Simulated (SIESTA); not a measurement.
Several settings converged on the (100) slab of Li3N (cut from a parent of space group no. 191; 12 atoms in the cell)

```yaml
crystal:
  lattice:
    - [3.63175, 0.00000, 0.00000]
    - [0.00000, 3.85065, 0.00000]
    - [0.00000, 0.00000, 22.38711]
  atoms:
    - { symbol: Li, position: [0.00000, 0.00000, 0.31268] }
    - { symbol: Li, position: [0.00000, 0.00000, 0.40634] }
    - { symbol: Li, position: [0.50000, 0.50000, 0.35951] }
    - { symbol: N, position: [0.50000, 0.00000, 0.35951] }
    - { symbol: Li, position: [0.50000, 0.00000, 0.45317] }
    - { symbol: Li, position: [0.50000, 0.00000, 0.54683] }
    - { symbol: Li, position: [0.00000, 0.50000, 0.50000] }
    - { symbol: N, position: [0.00000, 0.00000, 0.50000] }
    - { symbol: Li, position: [0.00000, 0.00000, 0.59366] }
    - { symbol: Li, position: [0.00000, 0.00000, 0.68732] }
    - { symbol: Li, position: [0.50000, 0.50000, 0.64049] }
    - { symbol: N, position: [0.50000, 0.00000, 0.64049] }
```

Base method: GGA PBE, numerical atomic orbitals DZP, PseudoDojo PBE standard norm-conserving potentials (rewritten from UPF to PSML) (SIESTA 5.4.2).

Base settings: XC.functional = GGA; XC.authors = PBE; potentials = PseudoDojo PBE standard; PAO.BasisSize = DZP; PAO.EnergyShift = 0.01 Ry; MeshCutoff = 350 Ry; kgrid.MonkhorstPack = 3 3 1; OccupationFunction = FD; ElectronicTemperature = 0.01 eV; PAO.Polarization.NonPerturbative = true.

**The vacuum**

The mesh stays at the base's, so the ladder's end is converged at best in this setting alone.

Only quantities that move along the ladder and can be compared are tabulated; forces are left out, as grid noise moves with the cell; the gap is left out on so coarse a mesh.

| vacuum between outermost atoms (Å) | free energy less the last step's (meV/atom) |
|---|---|
| 3.0 | -4.25 |
| 4.0 | -3.58 |
| 5.0 | -1.18 |
| 6.0 | -0.61 |
| 7.0 | -0.01 |
| 8.0 | 0.08 |
| 10.0 | 0.08 |
| 12.0 | 0.09 |
| 14.0 | 0.04 |
| 20.0 | 0.00 |
| 30.0 | 0.00 |

Smallest vacuum between outermost atoms (Å) that holds the free energy within 2 meV/atom of the last step, with all finer ones: 5.0; the step before is off by 3.6 meV/atom.

**The k-point mesh**

Only quantities that move along the ladder and can be compared are tabulated.

| kgrid.MonkhorstPack | free energy less the last step's (meV/atom) | largest difference of a force vector from the last step's (eV/Å) | gap on the mesh (eV) |
|---|---|---|---|
| 2 2 1 | 50.49 | 0.172 | 0.948 |
| 3 3 1 | -0.47 | 0.036 | 1.148 |
| 4 4 1 | 0.88 | 0.006 | 1.058 |
| 5 5 1 | 0.15 | 0.003 | 1.113 |
| 6 5 1 | 0.02 | 0.001 | 1.115 |
| 7 6 1 | 0.02 | 0.000 | 1.063 |
| 8 7 1 | 0.00 | 0.000 | 1.092 |
| 9 9 1 | 0.00 | 0.000 | 1.081 |
| 11 10 1 | 0.00 | 0.000 | 1.063 |
| 12 12 1 | 0.00 | 0.000 | 1.063 |
| 15 14 1 | 0.00 | 0.000 | 1.063 |
| 17 16 1 | 0.00 | 0.000 | 1.063 |

Coarsest kgrid.MonkhorstPack that holds the free energy within 5 meV/atom of the last step, with all finer ones: 3 3 1; the step before is off by 50 meV/atom.

Coarsest kgrid.MonkhorstPack that holds the forces within 0.01 eV/Å of the last step, with all finer ones: 4 4 1; the step before is off by 0.036 eV/Å.

The gap on the mesh jumps up and down from mesh to mesh; it is no smooth measure of convergence.

**The cutoff of the real-space grid**

The mesh stays at the base's, so the ladder's end is converged at best in this setting alone.

Only quantities that move along the ladder and can be compared are tabulated; the gap is left out on so coarse a mesh.

| MeshCutoff | free energy less the last step's (meV/atom) |
|---|---|
| 175 Ry (179 Ry used) | -5.67 |
| 210 Ry (215 Ry used) | -3.48 |
| 245 Ry (257 Ry used) | -2.04 |
| 298 Ry (298 Ry used) | -1.37 |
| 350 Ry (361 Ry used) | -0.59 |
| 420 Ry (429 Ry used) | -0.43 |
| 525 Ry (544 Ry used) | -0.17 |
| 700 Ry (715 Ry used) | 0.00 |

Coarsest MeshCutoff that holds the free energy within 1 meV/atom of the last step, with all finer ones: 350 Ry (361 Ry used); the step before is off by 1.4 meV/atom.

On the base run: the starting cell has typed, rounded lattice constants, without a prior relaxation at this level. The slab is cut from that crystal, and its faces are unrelaxed. Its lattice was rescaled by up to half a per cent. Spin polarisation is off, though cut faces can carry moments; a gap of a slab can lie between surface states. Values carry the incompleteness of an atom-centred basis. Another mesh or the band path of this cell gives a smaller gap, so this value is not converged in the mesh.

Left out of this page: 1 run of the series outside the window shown, repeating another row's setting, or not comparable.
